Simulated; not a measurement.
Reorientation barrier: interstitial Cu in rock-salt LiF, charge state +1

Defect: interstitial Cu in rock-salt LiF, charge state +1. These are PBE, PAW (plane waves to 420 eV) values and carry that method's errors.

Settings: 64 host sites, the relaxed PBE lattice, the Γ point alone, smearing 0.01 eV, spin-restricted, no image-charge correction. No zero-point or tunnelling terms. The charge state is imposed; whether it is stable for some Fermi level was not computed. Sites that were not tried may lie lower.

Barriers: single points on a 2×2×2 k-point mesh shifted by half a step at the bands' geometries.

| Route | Start site over the lowest site run (eV) | Hop (Å) | Forward barrier (eV) | Backward barrier (eV) | Neighbours at the start | Neighbours at the saddle | Saddle order | Forward, on the band's own sampling (eV) |
|---|---|---|---|---|---|---|---|---|
| several atoms move together, Li the farthest | 0.00 | 1.78 | 0.19 | 0.19 | Cu at 2.29; 3 F at 1.77, F at 1.85; 3 Li at 2.20 Å | Cu at 2.16; 2 F at 1.73, F at 1.94 Å | first order | 0.19 |

Cu and a Li share one Li site as a split pair, and the hop in the table turns this pair about that same site. It does not carry Cu through the crystal, so its barrier is not that of long-range diffusion. Paths come from climbing-image nudged elastic band runs.   A further band (several atoms move together, Li the farthest, 2.53 Å) gave 0.20 eV forward on its own sampling, 0.20 eV above the lowest site run, but the program raised a doubt about its barrier, so it is not taken as a result.
